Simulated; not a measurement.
What electrons 5.0×10^21 cm⁻³ does to MoS2

The parent structure is MoS₂ (space group R3m, No. 160; a = 3.175 Å, c = 18.585 Å (hexagonal axes); layered, stacked along the Cartesian z axis).

It is then changed as follows: electron doping at 5.0×10^21 cm⁻³ (0.270 per cell), with a uniform compensating background at fixed cell and a 300 K Fermi–Dirac width.

Calculations: r2SCAN+rVV10 (PAW; 500 eV plane waves; without spin-orbit coupling). k-mesh 21×21×21 (Γ-centred); smearing 0.0259 eV (Fermi–Dirac).

* **Gap between the host's bands**: 1.00 eV (base 1.02 eV)
* **Gap character**: indirect, T → Γ–S₀ (56 % along) (base indirect, T → k = (0.143, 0.476, -0.190) in the run's primitive reciprocal basis)
* **Largest internal atomic displacement**: 0.010 Å
* **Fermi level relative to the doped band's edge (positive inside the band; to 0.05 eV)**: +0.30 eV

Charged cell with a jellium background: band edges are those of the host's band count, energies are not comparable with the neutral cell, and many-body gap narrowing is missing. Stability against distortions was not tested.
